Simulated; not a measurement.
A structure of InTe on InTe (facing atoms over hollows or bridges; InTe a predicted or substrate-bound sheet, here free) off equilibrium:

```
CELL_PARAMETERS angstrom
      4.31236     0.00000     0.00000
     -2.15618     3.73461     0.00000
      0.00000     0.00000    32.46000
ATOMIC_POSITIONS crystal
  Te 0.66667 0.33333 0.27726
  In 0.33333 0.66667 0.31978
  In 0.33333 0.66667 0.40665
  Te 0.66667 0.33333 0.44917
  Te 0.00000 0.00000 0.55083
  In 0.66667 0.33333 0.59335
  In 0.66667 0.33333 0.68022
  Te 0.00000 0.00000 0.72274
```

The numbers are results of PBE+D3(BJ) (plane waves to 420 eV, PAW), not measurements. Spin–orbit coupling is left out. Its k-point mesh 9×9×1, Fermi–Dirac width 0.01 eV. A dipole correction is on.

Task: What forces act on the atoms (eV/Å, in the order given)?

Result: 
| atom | Fx | Fy | Fz |
|---|---|---|---|
| Te1 | 0.000 | 0.000 | -0.137 |
| In2 | 0.000 | 0.000 | 0.286 |
| In3 | 0.000 | 0.000 | -0.255 |
| Te4 | 0.000 | 0.000 | 0.165 |
| Te5 | 0.000 | 0.000 | -0.180 |
| In6 | 0.000 | 0.000 | 0.270 |
| In7 | 0.000 | 0.000 | -0.286 |
| Te8 | 0.000 | 0.000 | 0.137 |
